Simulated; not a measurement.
Hypothetical zinc blende PbTe, thickness series

Consider PbTe in the zinc blende structure (space group F-43m, No. 216; a = 7.284 Å; a hypothetical phase, not in the database extracts checked). Axes: x, y, z lie along the cube axes.

Free-standing slabs (2 atom(s) a layer) normal to [110] with 15 Å of vacuum; in-plane cell held at bulk, atoms relaxed within the symmetry of the cut slab. The 4-layer slab leaves the zinc blende structure: its layers merge in pairs, each atom has three near neighbours, and its energy per atom falls below that of the bulk. The 3- and 5-layer slabs keep a mirror plane through their middle layer, so their layers can't all pair up.

Computed with r2SCAN (PAW, no spin-orbit coupling).

Candidates:
(a) 4 layers
(b) 5 layers
(c) 3 layers

Bulk zinc blende, before the slabs are cut:

- Smallest direct gap: 1.37 eV

Question: Order them by smallest direct gap, highest first.

Answer: (a) 4 layers (1.56 eV), (c) 3 layers (1.38 eV), (b) 5 layers (1.22 eV)

Spin-orbit coupling, missing from the scalar runs, can matter with Pb and Te. No phonon test of stability was made.
